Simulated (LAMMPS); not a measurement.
System: a symmetric tilt boundary about [001] in Ni (fcc), boundary plane (530) of one grain on (5-30) of the other.

Computed with classical force field (static), pair style eam/alloy, file NiAlH_jea.eam.alloy, run in LAMMPS.

Starting crystal:

```
Ni
1.0
    3.52000     0.00000     0.00000
    0.00000     3.52000     0.00000
    0.00000     0.00000     3.52000
Ni
4
Cartesian
  0.00000   0.00000   0.00000
  0.00000   1.76000   1.76000
  1.76000   0.00000   1.76000
  1.76000   1.76000   0.00000
```

Question: Predict the largest excess energy of an atom, the boundary energy (lowest found), the excess volume.

Answer: largest excess energy of an atom: 0.36 eV; boundary energy (lowest found): 1.11 J/m²; excess volume: 0.39 Å.
